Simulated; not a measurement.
A computed series for InSb: response to strain

Consider InSb in the zinc blende structure (space group F-43m, No. 216).

```yaml
crystal:
  lattice:
    - [0.00000, 3.22485, 3.22485]
    - [3.22485, 0.00000, 3.22485]
    - [3.22485, 3.22485, 0.00000]
  atoms:
    - { symbol: In, position: [0.00000, 0.00000, 0.00000] }
    - { symbol: Sb, position: [0.25000, 0.25000, 0.25000] }
```

Cartesian axes are those of the cell as printed.

Strains are applied to the cell and any free atomic positions relax; under biaxial strain the out-of-plane vector relaxes too.

The values are results of LDA (PAW, no SOC), not measurements.

Candidates:
(a) biaxial strain −2.50 %, plane normal [001], relaxed out of plane
(b) biaxial strain −1.00 %, plane normal [001], relaxed out of plane
(c) biaxial strain −3.00 %, plane normal [001], relaxed out of plane
(d) biaxial strain −2.00 %, plane normal [001], relaxed out of plane

Notes on the quantities. energy relative to the base: free energy F.

Task: Order them by energy relative to the base, highest first.

Result: (c) biaxial strain −3.00 %, plane normal [001], relaxed out of plane (+13 meV/atom), (a) biaxial strain −2.50 %, plane normal [001], relaxed out of plane (+8.6 meV/atom), (d) biaxial strain −2.00 %, plane normal [001], relaxed out of plane (+5.5 meV/atom), (b) biaxial strain −1.00 %, plane normal [001], relaxed out of plane (+1.3 meV/atom)

Stability against distortions was not tested. The final runs are not spin-polarised.
